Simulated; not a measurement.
The slab is alpha-Al2O3(0001), fully hydroxylated, (sqrt3 x sqrt3)R30 cell, 3 oxygen layers, lowest OH layer fixed; cell 8.3 x 8.3 Å at 120°; about 4 Å thick over the host's atoms, 18 atoms held. All values below come from PBE-D3(BJ) (plane waves to 420 eV, PAW). k mesh 1 x 1 x 1. The slab states were run without spin polarisation. No spin-orbit coupling. No Hubbard U. Results hold for this slab, coverage and mesh. Energies are static: no zero-point or thermal part. Each state was relaxed from one prepared geometry.

One WF6 a cell is brought to alpha-Al2O3(0001). Relaxed result near the molecule:

| atom | x (Å) | y (Å) | z (Å) |
|---|---|---|---|
| O(3) | -3.912 | 4.162 | 6.154 |
| O(4) | -6.322 | 0.028 | 6.165 |
| O(8) | -6.536 | 2.793 | 6.249 |
| H(48) | -6.207 | 4.937 | 7.043 |
| H(51) | -3.572 | 4.349 | 7.037 |
| H(52) | -5.910 | 0.215 | 7.020 |
| H(53) | -8.487 | 4.613 | 7.067 |
| H(55) | -4.462 | 2.161 | 6.216 |
| H(56) | -7.166 | 2.863 | 6.981 |
| W(a0) | -5.092 | 2.677 | 10.082 |
| F(a1) | -3.662 | 3.108 | 8.988 |
| F(a2) | -6.527 | 2.293 | 11.195 |
| F(a3) | -5.604 | 1.289 | 8.968 |
| F(a4) | -4.627 | 4.067 | 11.222 |
| F(a5) | -6.175 | 3.848 | 9.113 |
| F(a6) | -4.015 | 1.515 | 11.040 |

Problem. What is the adsorption energy against the free WF6 and the slab before, and how much of it is dispersion?

Solution. -0.36 eV (negative: bound); the D3 term gives -0.34 eV of it. Its closest contacts to the rest of the cell: F(a3)...H(52) 2.24 Å, F(a1)...H(51) 2.31 Å, F(a5)...H(48) 2.34 Å.
